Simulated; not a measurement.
# A computed series for Pd: point defects

The reference is a 12-atom supercell of Pd in the fcc (Cu type) structure (space group Fm-3m, No. 225; a = 3.9426 Å) at its relaxed geometry.

One neutral defect a cell, atoms relaxed at fixed cell. Se moves off the centre of its site; arrangements A and B are the same geometry in two symmetry-equivalent orientations, reached from different random starts.

Level of theory: PBE, PAW, cutoff 420 eV, no spin-orbit coupling, earlier PAW set.

| variant | pressure | largest displacement of a host atom from its site in the perfect cell |
|---|---|---|
| perfect supercell | 0.1 GPa | – |
| Fe on a Pd site | -1.8 GPa | 0.04 Å |
| Se on a Pd site (arrangement A) | 2.8 GPa | 0.06 Å |
| Se on a Pd site (arrangement B) | 2.8 GPa | 0.06 Å |
| Ni on a Pd site | (withheld) | 0.04 Å |

**Question.** What belongs in the blanks?

**Answer.** 
- Ni on a Pd site, pressure: -2.9 GPa

Other magnetic orders, which the real material may have, were not ruled out. The cell is small, so the values are those of an ordered compound at a high defect concentration; dilute-limit values will differ. Spin-polarised in the final run: Fe on a Pd site and Ni on a Pd site; the other runs are not.
